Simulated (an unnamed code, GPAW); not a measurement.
An unnamed-code input for a self-consistent single point of LuFeC₂ (Amm2, 4 atoms in the cell) (DFT, LDA (PW92), plane waves, PAW files made with PBE):

Unnamed-code input:
```yaml
crystal:
  lattice:
    - [3.384479, 0.000000, 0.000000]
    - [0.000000, 2.203790, 2.897257]
    - [0.000000, -2.203790, 2.897257]
  atoms:
    - { symbol: Lu, position_ang: [0.000000, 0.000000, 5.749607] }
    - { symbol: Fe, position_ang: [1.692239, -0.000000, 2.267335], spin: 4.0 }
    - { symbol: C, position_ang: [1.692239, 0.690007, 4.060390] }
    - { symbol: C, position_ang: [1.692239, -0.690007, 4.060390] }
kpoints:
  mp_grid:
    grid: [7, 6, 6]
hamiltonian:
  xc: lda
  pseudopotentials:
    paw: { folder: ./paw }
    kind: paw
magnetization:
  spin_polarized: true
scf:
  occupations:
    method: fermi_dirac
    width: 0.01 Ry
output:
  forces: true
  eigenvalues: true
  stress: true
```

### Question
Write the same calculation as an input for GPAW.

### Answer
This is the input that was run; spellings and numerical settings could be chosen otherwise.

```python
from ase import Atoms
from ase.units import GPa
from gpaw import GPAW

atoms = Atoms(['Lu', 'Fe', 'C', 'C'],
              cell=[[3.384479, 0.000000, 0.000000],
                    [0.000000, 2.203790, 2.897257],
                    [0.000000, -2.203790, 2.897257]],
              positions=[[0.000000, 0.000000, 5.749607],
                         [1.692239, -0.000000, 2.267335],
                         [1.692239, 0.690007, 4.060390],
                         [1.692239, -0.690007, 4.060390]],
              pbc=True)

atoms.set_initial_magnetic_moments([0.0, 4.0, 0.0, 0.0])

calc = GPAW(spinpol=True,
            mode={'name': 'pw', 'ecut': 950},
            xc='LDA',
            kpts={'size': (7, 6, 6), 'gamma': True},
            occupations={'name': 'fermi-dirac', 'width': 0.136},
            nbands=-12,
            convergence={'forces': 0.001},
            symmetry={'symmorphic': False, 'tolerance': 0.0005},
            maxiter=120)

atoms.calc = calc

energy = atoms.get_potential_energy()
print('Energy (eV):', round(energy, 6))
forces = atoms.get_forces()
print('Forces (eV/Ang):')
print(forces.round(5))
stress = atoms.get_stress()
print('Stress (GPa, Voigt):', (stress / GPa).round(4))
```

Basis settings and potentials, where a program has them, do not carry over. This input uses DFT LDA (Perdew-Wang 92), plane waves, GPAW PAW datasets LDA (gpaw-data 1.0.1). LDA parametrisations can differ slightly between programs. GPAW takes the smearing width in eV, so 0.01 Ry becomes 0.136 eV, rounded to three decimals.

The starting cell comes from a database of computed structures (which also holds hypothetical and non-ambient phases and stackings), without a prior relaxation at this level. For this run, on top of that: lattice scaled by 0.98.
